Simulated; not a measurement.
A structure of TiTe2 monolayer (TiTe2 octahedral (1T)) off equilibrium:

```
CELL_PARAMETERS angstrom
      3.73000     0.00000     0.00000
     -1.86500     3.23027     0.00000
      0.00000     0.00000    21.14900
ATOMIC_POSITIONS crystal
  Te 0.66667 0.33333 0.42555
  Ti 0.00000 0.00000 0.50000
  Te 0.33333 0.66667 0.57445
```

Calculation: PBE+D3(BJ) (plane waves to 420 eV, PAW). Spin–orbit coupling is left out; the runs are not spin-polarised. Its k-point mesh 15×15×1, Fermi–Dirac width 0.05 eV.

What forces act on the atoms (eV/Å, in the order given)?


```json
[
 {"atom": "Te1", "Fx": "0.000", "Fy": "0.000", "Fz": "-1.620"},
 {"atom": "Ti2", "Fx": "0.000", "Fy": "0.000", "Fz": "0.000"},
 {"atom": "Te3", "Fx": "0.000", "Fy": "0.000", "Fz": "1.620"}
]
```
